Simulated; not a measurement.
# AgCl with two functionals, pressure −1 GPa

Consider AgCl in the rock salt structure (space group Fm-3m, No. 225; a = 5.611 Å).

(Cell as relaxed with PBE.)

Levels (PAW): PBE (420 eV, no spin-orbit coupling); r2SCAN (500 eV, without spin-orbit coupling).

Each level relaxes its own structure.

```tsv
base	PBE	r2SCAN
volume per atom	22.09 Å³	21.31 Å³
lattice parameter a	5.611 Å	5.545 Å
band gap	0.92 eV	1.48 eV
```

The change: a negative pressure, −1 GPa.

| quantity | PBE | r2SCAN |
|---|---|---|
| electron mass | 0.27 mₑ (at Γ) | … |
| mean gap deformation potential ΔEg/Δln V | +0.4 eV | … |

### Question
Given the PBE results, estimate those of r2SCAN.

### Answer

- electron mass, r2SCAN: 0.29 mₑ (at Γ)
- mean gap deformation potential ΔEg/Δln V, r2SCAN: +0.1 eV

PBE's mean gap deformation potential ΔEg/Δln V lies 0.37 eV above r2SCAN's. Neither level is exact; r2SCAN is the comparison here, not a measurement.

Load acts through the strain it causes; cell and atoms are relaxed under it. Masses are band curvatures over ±0.01 Å⁻¹ around the edge. No phonon test of stability was made.
